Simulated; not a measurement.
Base system: InN in the zinc blende structure (space group F-43m, No. 216; a = 4.987 Å).

Modification: a fraction x = 0.75 of the In sites is given to Ga, ordered in a cell of 8 atoms (starting symmetry I-42m) and fully relaxed.

The other end (x = 1) is GaN in the zinc blende structure (space group F-43m, No. 216): 11.38 Å³/atom, gap 1.70 eV; this end may not be an ambient phase.

Levels (PAW): PBEsol (420 eV, scalar-relativistic without spin-orbit coupling); PBEsol+SOC (420 eV, noncollinear with spin-orbit coupling).

The geometry is relaxed with PBEsol.

PBEsol width of the top valence band: 1.11 eV
PBEsol gap character: direct at Γ
PBEsol pressure: 0.01 GPa
PBEsol valence-band top at Γ: 0.00, 0.00, -0.10 eV

**Question.** What does PBEsol+SOC give at this geometry for the width of the top valence band, gap character, pressure and valence-band top at Γ?

**Answer.** The width of the top valence band decreases by 0.03 eV to 1.08 eV; the gap character (in this cell's own zone, which can be folded) stays direct at Γ; the pressure hardly moves (0.01 GPa against -0.04 GPa); the valence-band top at Γ (three highest Kramers pairs, from the VBM) changes from 0.00, 0.00, -0.10 eV to 0.00, -0.01, -0.11 eV.

Single points use the geometry relaxed with PBEsol. Differences between runs with and without spin-orbit coupling are approximate. Each cell is one ordered arrangement of few atoms, which overstates ordering effects compared with a random alloy. Stability against distortions was not tested. The runs without spin-orbit coupling are not spin-polarised. This is not the structure that InN has at room temperature and ambient pressure. This is not the structure that GaN has at room temperature and ambient pressure. A zero or small gap of InN can be the functional's error rather than a property of the material. Labels are those of the standard path for the cell's own space group.
